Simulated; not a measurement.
**Spinel CdAl₂O₄**

Calculation: PBE (plane waves, PAW).

Settings: plane-wave cutoff 520 eV, 8×8×8 k mesh, Fermi–Dirac smearing 0.01 eV, scalar-relativistic PAW data made under PBE.

Cell: relaxed at this level.

| Quantity | Result |
|---|---|
| equilibrium volume per atom | 10.83 Å³/atom |
| bulk modulus | 173 GPa |
| band gap | 2.69 eV |
| lattice parameter a | 8.465 Å |
| pressure derivative B′ of the bulk modulus | 4.3 |

Spin–orbit coupling is not included.

Computed values are for the static lattice.
